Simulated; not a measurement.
Time series of an NVE run of TiN (rock salt; ideal stoichiometry), cell Ti32N32, with the crystal as the starting point, held near 4 GPa [in the run: it stayed crystalline; density 5.39 g/cm³]. Calculation: PBE (plane waves, PAW). Free energies are counted from the first row's. On the run's last frame a denser k-mesh moved the forces by 0.149 eV/Å rms, the static pressure by -0.09 GPa and the free energy by 1 meV/atom, which is about how far such values are converged.

```
t (fs)  F − F0 (eV)  E_kin (eV)  P (GPa)
------  -----------  ----------  -------
0.0           0.000       2.527     4.03
36.0          0.208       2.319     4.33
72.0         -0.114       2.639     4.25
108.0         0.020       2.506     4.30
144.0        -0.110       2.636     4.05
180.0        -0.057       2.583     4.16
216.0         0.176       2.351     4.68
252.0        -0.065       2.591     4.28
288.0         0.006       2.521     4.26
324.0         0.088       2.439     4.21
360.0         0.002       2.524     4.29
396.0         0.055       2.471     4.20
432.0         0.111       2.416     4.38
468.0        -0.151       2.676     4.17
504.0        -0.200       2.726     4.21
540.0        -0.157       2.683     4.08
576.0         0.067       2.460     4.21
612.0         0.110       2.417     4.42
648.0         0.139       2.389     4.59
684.0         0.194       2.333     4.41
720.0        -0.220       2.746     4.20
756.0        -0.037       2.563     4.25
792.0        -0.180       2.706     3.98
828.0        -0.042       2.568     4.37
864.0        -0.099       2.625     4.00
900.0        -0.260       2.785     4.20
936.0         0.044       2.482     4.25
972.0         0.102       2.425     4.32
1008.0        0.139       2.389     4.37
1044.0        0.114       2.413     4.45
1080.0       -0.150       2.676     4.23
1116.0       -0.350       2.875     4.21
1152.0        0.204       2.323     4.41
1188.0       -0.324       2.849     4.09
1224.0        0.031       2.494     4.25
1260.0        0.088       2.440     4.32
1296.0        0.010       2.516     4.24
1332.0       -0.098       2.624     4.48
1368.0       -0.067       2.593     4.39
1404.0       -0.066       2.592     4.02
1440.0        0.127       2.401     4.22
1476.0        0.116       2.411     4.49
1512.0       -0.125       2.651     4.27
1548.0       -0.155       2.680     4.43
1584.0        0.144       2.383     4.22
1620.0       -0.033       2.559     4.51
1656.0       -0.045       2.570     4.25
1692.0       -0.149       2.676     4.14
1728.0        0.198       2.328     4.36
1764.0        0.179       2.349     4.47
1800.0        0.155       2.372     4.42
1836.0       -0.082       2.608     4.41
1872.0       -0.186       2.712     4.24
1908.0        0.099       2.427     4.34
1944.0       -0.438       2.963     3.88
1980.0        0.066       2.460     4.15
2016.0       -0.134       2.660     4.29
2052.0        0.265       2.263     4.57
2088.0        0.185       2.342     4.58
2124.0       -0.228       2.753     3.97
2160.0        0.033       2.493     4.35
2196.0        0.125       2.401     4.25
2232.0       -0.147       2.673     4.15
2268.0        0.191       2.336     4.44
2304.0       -0.084       2.610     4.05
2340.0        0.145       2.381     4.24
2376.0       -0.325       2.849     4.08
2412.0        0.011       2.514     4.40
2448.0       -0.401       2.926     4.07
2484.0       -0.137       2.662     4.21
```

Q: Estimate the mean temperature and pressure of the run and judge its energy conservation.

A: With 3N − 3 = 189 degrees of freedom, T = 2⟨E_kin⟩/((3N − 3)k_B) = 311 ± 1 K over all steps; mean pressure 4.28 ± 0.01 GPa; F + E_kin drifts by 0.00 meV/atom per ps, negligible against the kinetic energy of 40 meV/atom.
